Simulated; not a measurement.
A working input for a sheet of SnSe₂ (3 atoms in the cell) (DFT, PBE, plane waves, PAW files):

Input:
```yaml
crystal:
  lattice:
    - [3.812082, 0.000000, 0.000000]
    - [-1.906040, 3.301360, 0.000000]
    - [0.000000, 0.000000, 17.099736]
  atoms:
    - { symbol: Sn, position: [0.000000, 0.000000, 0.500000] }
    - { symbol: Se, position: [0.333333, 0.666667, 0.590637] }
    - { symbol: Se, position: [0.666667, 0.333333, 0.409363] }
basis:
  ecutwfc: 420.0 eV
kpoints:
  mp_grid:
    grid: [7, 7, 1]
hamiltonian:
  xc: pbe
  pseudopotentials:
    paw: { folder: ./paw }
    kind: paw
scf:
  occupations:
    method: fermi_dirac
    width: 0.136 eV
output:
  forces: true
  eigenvalues: true
  stress: true
```

The run converged in 8 iterations: free energy E − TS (on the zero of these files) -16963.4291 eV; gap on the k-point mesh 1.00 eV; pressure averaged over the cell with its vacuum 1.36 GPa; largest force (vector length) 0.636 eV/Å. Each of these slips is then made, one at a time:

(1)
```diff
-    - [3.812082, 0.000000, 0.000000]
-    - [-1.906040, 3.301360, 0.000000]
-    - [0.000000, 0.000000, 17.099736]
+    - [7.203791, 0.000000, 0.000000]
+    - [-3.601894, 6.238666, 0.000000]
+    - [0.000000, 0.000000, 32.313818]
```

(2)
```diff
+  hubbard:
+    sites:
+      - { species: Fe, l: d, u_eff: 4.0 }
+    projectors: ortho-atomic
```

**Question.** Predict the outcome of each change.

**Answer.** 
(1) Cell lengths in the wrong unit (bohr against Å). The run converged in 24 iterations without an error; against the sound input the free energy rises by 2.91 eV/atom and the largest force goes from 0.636 to 0.434 eV/Å. Both runs are without spin polarisation. The stretched cell holds nearly separate open-shell atoms, which spin polarisation would lower in energy, so the rise is overstated.

(2) A Hubbard U for an element that is not in the cell. The program stopped before any SCF iteration, with the message: Error: inconsistent input (hamiltonian.hubbard.sites[].species, crystal.atoms): hamiltonian.hubbard: Fe is not a species of this cell.

The starting cell was generated: these elements placed on a structure prototype, without a prior relaxation; it need not be a known phase or ordering of this composition. Its lattice was rescaled in the plane by a random factor within 2.5 % of one.

Left out of this page: 3 runs of the series outside the window shown, repeating another row's setting, or not comparable; 1 run of the series held back from this collection.
